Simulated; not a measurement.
Rock-salt VN (cubic form, which distorts at low temperature), treated with r²SCAN (PAW).

Run with plane-wave cutoff 600 eV, 16×16×16 k mesh, Fermi–Dirac smearing 0.1 eV, finite displacements, no spin polarisation, scalar-relativistic PAW data made under PBE.

The cell has the measured lattice: a = 4.1350 Å, b = 4.1350 Å, c = 4.1350 Å, α = 90.00°, β = 90.00°, γ = 90.00°.

### Question
What does this level give for the zone-centre TO phonon frequency?

### Answer

- zone-centre TO phonon frequency: 349 cm⁻¹

Note: symmetry holds this phase in the static calculation, where it need not be a minimum; the run finds an imaginary mode (238i cm⁻¹), so the cell is a saddle point at this level; the cell isn't this level's own, so it is under some stress, which shifts stiffness and frequencies.

The program is a code for electronic structure.
